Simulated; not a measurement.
Base system: Ca in the fcc (Cu type) structure (space group Fm-3m, No. 225; a = 5.5265 Å; relaxed with 0.1 eV smearing). Axes: x, y, z lie along the cube axes.

Level of theory: DFT with PBE, PAW potentials and a 420 eV plane-wave cutoff, without spin-orbit coupling.

The change: every lattice vector is stretched by 1.50 %; the atoms relax in the strained cell.

### Question
Predict the stress tensor and what it implies for the stiffness.

### Answer
Stress of the strained cell less that of the base (GPa, compression positive):
```
   -0.7     0.0     0.0
    0.0    -0.7     0.0
    0.0     0.0    -0.7
```

Then B = −ΔP/(ΔV/V₀) with ΔV/V₀ = 0.0457 gives secant stiffness values (nonlinear terms included at this strain): B ≈ 16 GPa.

As a check, the harmonic strain energy −½ V₀ Δσ:ε is 4.3 meV/atom; the computed energy rise is 4.4 meV/atom.

No phonon test of stability was made.
